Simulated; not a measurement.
Cu3Au, response to strain

Take Cu₃Au in the Cu3Au type structure (space group Pm-3m, No. 221; relaxed with 0.1 eV smearing) as the base.

```
CELL_PARAMETERS angstrom
      3.78082     0.00000     0.00000
      0.00000     3.78082     0.00000
      0.00000     0.00000     3.78082
ATOMIC_POSITIONS crystal
  Cu 0.00000 0.50000 0.50000
  Cu 0.50000 0.50000 0.00000
  Cu 0.50000 0.00000 0.50000
  Au 0.00000 0.00000 0.00000
```

Cartesian axes are those of the cell as printed.

Strains are applied to the cell and any free atomic positions relax; under biaxial strain the out-of-plane vector relaxes too; under stress the whole cell relaxes.

Method: PBE (PAW; 420 eV plane waves; no spin-orbit coupling).

Notes on the quantities. energy relative to the base: free energy F; pressure: mean of the normal stresses, compression positive.

| variant | space group | volume per atom | energy relative to the base | pressure |
|---|---|---|---|---|
| base | Pm-3m (No. 221) | 13.51 Å³ | 0 meV/atom | 0.0 GPa |
| biaxial strain +0.54 %, plane normal [001], relaxed out of plane | P4/mmm (No. 123) | 13.56 Å³ | +0.3 meV/atom | -0.5 GPa |
| biaxial strain +1.60 %, plane normal [001], relaxed out of plane | P4/mmm (No. 123) | 13.64 Å³ | +2.7 meV/atom | -1.2 GPa |
| isotropic strain −2.72 % | Pm-3m (No. 221) | 12.44 Å³ | +45 meV/atom | 14.6 GPa |
| isotropic strain +0.71 % | Pm-3m (No. 221) | 13.80 Å³ | +2.6 meV/atom | -2.8 GPa |
| isotropic strain +0.98 % | Pm-3m (No. 221) | 13.91 Å³ | +4.9 meV/atom | -3.8 GPa |
| isotropic strain +2.41 % | Pm-3m (No. 221) | 14.51 Å³ | +28 meV/atom | -8.4 GPa |
| uniaxial strain ε_yy = +3.63 % | P4/mmm (No. 123) | 14.00 Å³ | +9.3 meV/atom | -4.5 GPa |
| uniaxial strain ε_zz = +0.97 % | P4/mmm (No. 123) | 13.64 Å³ | +0.7 meV/atom | -1.3 GPa |
| uniaxial stress, 5 GPa compression along z | P4/mmm (No. 123) | 13.66 Å³ | +88 meV/atom | – |

Stability under load was not tested beyond the relaxation. All final runs are without spin polarisation. Under uniaxial stress, 5 GPa compression along z the cell changed shape so far that it is another structure.
